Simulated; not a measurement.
rock salt MgS, (110) cell, strained to SrO (held in plane at the lattice of SrO): strain -0.66 and -0.66 % in plane, +0.36 % along the normal after relaxing.

```
CELL_PARAMETERS angstrom
      3.67359     0.00000     0.00000
      0.00000     5.19525     0.00000
      0.00000     0.00000     3.71139
ATOMIC_POSITIONS crystal
  Mg 0.00000 0.00000 0.00000
  S  0.00000 0.50000 0.00000
  Mg 0.50000 0.50000 0.50000
  S  0.50000 0.00000 0.50000
```

Methods: PBE (plane waves to 420 eV, PAW); HSE06 (plane waves to 420 eV, PAW). Geometries and values that name no level are of the first. No spin–orbit coupling; PBE gaps are too small against experiment. Its k-point mesh 9×6×8, Fermi–Dirac width 0.01 eV. HSE06 ran on meshes of its own (6×4×5); its edges and gaps are taken over the mesh and over extra points off it, mostly where PBE has its edges.

All levels ran on one geometry.

```csv
level,mesh,gap (eV),valence edge over the mean potential (eV),conduction edge (eV)
PBE,9×6×8,2.70,3.56,6.27
HSE06,6×4×5,3.72,2.90,6.62
```
